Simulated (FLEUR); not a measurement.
Band structure of Co (Fm-3m, 1 atom in the cell).

```
Co
1.0
    0.00000     1.73997     1.73997
    1.73997     0.00000     1.73997
    1.73997     1.73997     0.00000
Co
1
Cartesian
  0.00000   0.00000   0.00000
```
Moments meant for the start (each program seeds them in its own way; μB, in the order of the atoms Co): 3.0.

Method: LDA (Perdew-Zunger), all-electron FLAPW (FLEUR), scalar-relativistic valence in FLEUR.

Settings: Kmax = 3.6 1/bohr; GmaxXC = 12.6 1/bohr; xcFunctional = pz; jspins = 2; l_soc = F; mode = hist; fermiSmearingEnergy = 0.00367493 Htr; mesh (inpgen div1-3) = 13 13 13; inpgen gamma flag = false; Gmax = 12.6 1/bohr; numbands = 0; maxIterBroyd = 15; imix = Anderson; alpha = 0.05.

The starting cell comes from a database of computed structures (which also holds hypothetical and non-ambient phases and stackings), without a prior relaxation at this level. Its lattice was rescaled by a random factor within 2.5 % of one. Values depend on the basis (sphere radii, cutoffs, local orbitals), which need not be converged.

Levels in eV from the Fermi level, bands 5 to 11 of the first spin channel:
| point | 5 | 6 | 7 | 8 | 9 | 10 | 11 |
|---|---|---|---|---|---|---|---|
| Γ | -2.60 | -2.60 | -2.60 | -1.39 | -1.39 | 23.19 | 27.83 |
| X | -4.66 | -0.56 | -0.24 | -0.24 | 2.61 | 10.32 | 15.17 |
| W | -3.31 | -3.31 | -1.48 | -0.22 | 8.37 | 8.37 | 10.83 |
| K | -4.08 | -2.18 | -1.20 | -0.54 | 6.26 | 7.89 | 10.98 |
| L | -2.67 | -2.67 | -0.45 | -0.45 | -0.24 | 6.61 | 21.82 |
| U | -4.08 | -2.18 | -1.20 | -0.54 | 6.26 | 7.89 | 10.98 |
